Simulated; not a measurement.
V_Be in BeS (F-43m) (start: the Be site; 64-site cell, 2×2×2 shifted sampling), charge −2. Level of theory: PBE, PAW (plane waves to 420 eV).

```
Quantity                                          Value
---------------------------------------  --------------
total energy of the defect cell          -31794.6478 eV
total energy of the perfect cell         -31902.8957 eV
μ(Be) in hcp Be, atoms added −1             -92.7630 eV
Δμ(Be), S-rich                                -2.152 eV
valence-band maximum on the cell's zero        5.156 eV
image correction with alignment                1.263 eV
Fermi level above the maximum                   0.70 eV
```

Question: Work out the formation energy.

Answer: E_f = E(defect) − E(perfect) − Σ n μ + q (E_VBM + E_F) + E_corr = 108.248 − (94.916) + (-11.713) + (1.263) = 2.88 eV.
